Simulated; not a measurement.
Consider GaN in the wurtzite structure (space group P6_3mc, No. 186; a = 3.219 Å, c = 5.244 Å).

(Cell as relaxed with PBE.)

Levels (PAW, earlier PAW set): PBE (420 eV, no spin-orbit coupling); r2SCAN (500 eV, scalar-relativistic without spin-orbit coupling).

Each level relaxes its own structure.

```
base                      PBE    r2SCAN
-------------------  --------  --------
volume per atom      11.76 Å³  11.37 Å³
lattice parameter a   3.219 Å   3.183 Å
band gap              1.71 eV   2.35 eV
```

It is then changed as follows: every N is replaced by O, then cell and atoms are relaxed.

| quantity | PBE | r2SCAN |
|---|---|---|
| c/a ratio | 1.852 | ___ |
| lattice parameter a | 3.275 Å | ___ |
| band gap | zero | ___ |

Problem. What does r2SCAN give?

Solution. 
- c/a ratio, r2SCAN: 2.039
- lattice parameter a, r2SCAN: 3.108 Å
- band gap, r2SCAN: zero

PBE's c/a ratio lies 0.187 below r2SCAN's; PBE's lattice parameter a lies 0.167 Å above r2SCAN's (5.4 %); the two agree on the band gap. Both levels stretch the cell along c when O replaces N, r2SCAN more so. Neither level is exact; r2SCAN is the comparison here, not a measurement.

Stability against distortions was not tested. As relaxed here, GaO is a hypothetical phase, not in the database extracts checked. The final runs are not spin-polarised. GaO changed shape markedly on relaxing, but kept the space group P6_3mc and four O neighbours around each Ga at both levels.
